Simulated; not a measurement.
Start from MgO in the rock salt structure (space group Fm-3m, No. 225; a = 4.254 Å). Axes: x, y, z lie along the cube axes.

Now apply this change: strain tensor (xx, yy, zz, yz, xz, xy) = (+1.92, −0.53, −0.61, −0.69, +0.42, +1.27) %; the atoms relax in the strained cell.

Levels (PAW, earlier PAW set): PBE (420 eV, scalar-relativistic without spin-orbit coupling); PBE+SOC (420 eV, noncollinear with spin-orbit coupling).

The geometry is relaxed with PBE.

| Item | Value |
|---|---|
| PBE valence-band top at Γ | 0.00, -0.15, -0.21 eV |
| PBE lowest conduction level above the VBM at special points | Γ 4.26 eV; R 7.41 eV; Z 7.53 eV; Y 7.63 eV |
| PBE width of the top valence band | 1.80 eV |

With PBE+SOC at the same geometry, the valence-band top at Γ (three highest Kramers pairs, from the VBM) becomes 0.00, -0.15, -0.22 eV (PBE: 0.00, -0.15, -0.21 eV); the lowest conduction level above the VBM at special points becomes Γ 4.25 eV; R 7.41 eV; Z 7.53 eV; Y 7.62 eV (PBE: Γ 4.26 eV; R 7.41 eV; Z 7.53 eV; Y 7.63 eV); the width of the top valence band stays 1.80 eV.

Single points use the geometry relaxed with PBE. Differences between runs with and without spin-orbit coupling are approximate. The levels and masses belong to the bands next to the band gap. Stability against distortions was not tested. k-point labels follow each cell's own Brillouin zone.
